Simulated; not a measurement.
Starting structure for a constructed model of the (111) surface of fcc Au, a pseudomorphic layer of Sc in the other hollow (bottom of the slab: a bare face, its two planes held).

```
CELL_PARAMETERS angstrom
      2.93959     0.00000     0.00000
     -1.46980     2.54576     0.00000
      0.00000     0.00000    31.00000
ATOMIC_POSITIONS crystal
  Au 0.33333 0.66667 0.26306
  Au 0.66667 0.33333 0.34049
  Au 0.00000 0.00000 0.41791
  Au 0.33333 0.66667 0.49534
  Au 0.66667 0.33333 0.57276
  Au 0.00000 0.00000 0.65019
  Sc 0.66667 0.33333 0.73694
```

All values below come from PBE (plane waves to 420 eV, PAW).

Slab: 7 atoms, 14.7 Å thick at the start; k 15x15x1, smearing 0.1 eV, dipole-corrected; 2 atoms held, the rest relaxed; start symmetry kept, larger cells not searched; no spin, no spin-orbit, no U. Held atoms (counted from 1): 1, 2.

**Question.** Which atoms move most when this structure relaxes, how far, and what energy is gained?

**Answer.** the energy falls by 0.19 eV. In PBE it lies 0.02 eV a 1x1 cell over the lowest computed structure of the same composition (a pseudomorphic layer of Sc in the host's stacking). Moves over a fifth of the largest (Å, atoms counted from 1):

```csv
atom,Δx,Δy,Δz
Sc7,0.00,0.00,-0.23
Au6,0.00,0.00,0.12
```

Path of the relaxation:

```
step  E − E_final (eV)  largest force component (eV/Å)
----  ----------------  ------------------------------
1                0.191                           1.043
2                0.004                           0.162
3                0.001                           0.073
4                0.000                           0.006
```
